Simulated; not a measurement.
The reference is ZrSe2 in the CdI2 type structure (space group P-3m1, No. 164; a = 3.6598 Å, c = 5.8412 Å; layered, stacked along the Cartesian z axis; relaxed with 0.1 eV smearing).

Level of theory: PBEsol-D3(BJ), PAW, cutoff 420 eV, no spin-orbit coupling.

For the base:

| Quantity | Value |
|---|---|
| Pressure | 0.0 GPa |

Now apply this change: the cell is scaled by 1.0150 in all directions, atoms relaxed at fixed cell.

### Question
Predict the new energy relative to the base and pressure.

### Answer
The energy increases by 6.3 meV/atom; the pressure (mean of the normal stresses, compression positive) goes from zero to -1.9 GPa.

The cells carry an imposed strain or load. No phonon test of stability was made. All final runs are without spin polarisation.
